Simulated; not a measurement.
HgTe (P3₁21, No. 152, 6 atoms in the cell; start mp-358; a measured phase of this formula has another space group), treated with dielectric-dependent PBEsol hybrid (plane waves, PAW).

Numerical settings: plane-wave cutoff 460 eV, 6×6×2 k mesh (along the axes of the cell as run), Fermi–Dirac smearing 0.01 eV, exact-exchange fraction 0.050 as found, scalar-relativistic PAW data made under PBE.

Cell (relaxed with PBEsol):

```cif
data_Hg3Te3
_chemical_formula_sum 'Hg3 Te3'
_space_group_name_H-M_alt 'P 1'
_space_group_IT_number 1
_cell_length_a 4.51339
_cell_length_b 4.51339
_cell_length_c 10.15487
_cell_angle_alpha 90.000
_cell_angle_beta 90.000
_cell_angle_gamma 120.000
loop_
_space_group_symop_operation_xyz
  'x, y, z'
loop_
_atom_site_label
_atom_site_type_symbol
_atom_site_fract_x
_atom_site_fract_y
_atom_site_fract_z
_atom_site_occupancy
Hg1 Hg 0.35638 0.35638 0.00000 1
Hg2 Hg 0.64362 0.00000 0.33333 1
Hg3 Hg 0.00000 0.64362 0.66667 1
Te1 Te 0.45890 0.45890 0.50000 1
Te2 Te 0.54110 0.00000 0.83333 1
Te3 Te 0.00000 0.54110 0.16667 1
```

Task: Predict the band gap and smallest direct gap on the k points sampled.

Result: 
- band gap: 0.51 eV (on the SCF k mesh)
- smallest direct gap on the k points sampled: 0.73 eV

Note: cell and atoms aren't relaxed at this level (largest force component 0.05 eV/Å).

Spin–orbit coupling is not included; with these elements it can move the gap by several tenths of an eV or more.

Computed values are for the static lattice.

Cost on a shared machine: very roughly 10 core-minutes.

A start named mp-… is a Materials Project structure, which need not be a measured phase.
